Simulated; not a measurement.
Base system: Ru in the hcp (Mg type) structure (space group P6_3/mmc, No. 194; a = 2.704 Å, c = 4.263 Å; relaxed with 0.1 eV smearing). Axes: x lies along a and z along c of the hexagonal cell.

All numbers come from r2SCAN/PAW, no spin-orbit coupling.

Perturbation: the cell is scaled by 1.0300 in all directions, atoms relaxed at fixed cell.

### Question
Predict the stress tensor and what it implies for the stiffness.

### Answer
Stress of the strained cell less that of the base (GPa, compression positive):
```
  -23.6     0.0     0.0
    0.0   -23.6     0.0
    0.0     0.0   -25.2
```

Then B = −ΔP/(ΔV/V₀) with ΔV/V₀ = 0.0927 gives secant stiffness values (nonlinear terms included at this strain): B (at held cell shape, above the free-shape value) ≈ 260 GPa.

As a check, the harmonic strain energy −½ V₀ Δσ:ε is 91 meV/atom; the computed energy rise is 103 meV/atom.

Stability against distortions was not tested. All final runs are without spin polarisation.
